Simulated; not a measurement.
Start from Ti (space group P6/mmm, No. 191; a = 4.581 Å, c = 2.832 Å; a cell from a computed database, its experimental status unchecked; relaxed with 0.1 eV smearing). Axes: x lies along a and z along c of the hexagonal cell.

(Cell as relaxed with PBE.)

Levels (PAW, earlier PAW set): PBE (420 eV, scalar-relativistic without spin-orbit coupling); r2SCAN (500 eV, scalar-relativistic without spin-orbit coupling).

Each level relaxes its own structure.

```
base                      PBE    r2SCAN
-------------------  --------  --------
volume per atom      17.16 Å³  17.03 Å³
lattice parameter a   4.581 Å   4.568 Å
band gap                 zero      zero
```

Modification: tensile biaxial strain of 4.21 % in the plane normal to [001], as in epitaxy on a mismatched substrate; the out-of-plane cell vector and the atoms relax.

```tsv
quantity	PBE	r2SCAN
pressure (mean of the normal stresses, compression positive)	-5.9 GPa	-6.5 GPa
ratio −ε⊥/ε∥	0.44	0.38
```

PBE's pressure lies 0.6 GPa above r2SCAN's; PBE's ratio −ε⊥/ε∥ lies 0.06 above r2SCAN's. Neither level is exact; r2SCAN is the comparison here, not a measurement.

Whether these cells are dynamically stable was not tested. All final runs are without spin polarisation. This is not the structure that Ti has at room temperature and ambient pressure.
